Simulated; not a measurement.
**monolayer 1H MoSe2: the defect W on the Mo site**

Calculation: PBE, PAW (plane waves to 420 eV). Details: 48-site cell; 3×3×1 Γ-centred k-points; start: the Mo site; no spin–orbit coupling; not converged in cell size.

Neighbours after relaxation, in Å: of the W atom: Se 2.54, Se 2.54, Se 2.54, Se 2.54, Se 2.54, Se 2.54.

Formation energies E_f are those of the neutral cell. Chemical conditions: Se-rich (Δμ(Mo) = -2.05 eV, Δμ(W) = -1.69 eV, bounded by bulk 2H WSe2; only phases computed here count, gases as isolated molecules at 0 K). Reference phases: Mo: bcc Mo, W: bcc W.

| charge | moment (μB) | point group | largest move off a lattice site (Å) | E_f, Se-rich (eV) |
|---|---|---|---|---|
| 0 | not spin-polarised | D3h | 0.00 | -0.01 |

Point groups are those of the whole cell at tolerances of 0.03 and 0.1 Å ("near" where only the looser one holds); none is given for unsettled states.

All states together cost around 60 core-minutes (rough).
